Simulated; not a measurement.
The reference is BeS in the rock salt structure (space group Fm-3m, No. 225; a = 4.590 Å; a hypothetical phase, not in the database extracts checked). Axes: x, y, z lie along the cube axes.

Level of theory: Kohn–Sham DFT with the PBEsol functional, run with PAW and 420 eV plane waves, no SOC.

For the base:

| Property | Value |
|---|---|
| Valley order | X along ⟨100⟩ 0.95 eV |
| Smallest direct gap | 4.27 eV |

One thing is altered: tensor shear ε_xz = +0.21 % (engineering shear γ = 0.0042); the atoms relax in the strained cell.

Q: Predict the new valley order.

A: The valley order (the lowest conduction-band minima on the path, energy above the VBM, named in the base's zone) changes from X along ⟨100⟩ 0.95 eV to X along [010] 0.92 eV; X along [100] and [001], which stay equivalent by symmetry, 0.92 eV. The valleys are level to within rounding.

Q: What does the calculation give for the smallest direct gap after the change?

A: The smallest direct gap falls by 0.04 eV to 4.23 eV.

Whether these cells are dynamically stable was not tested.
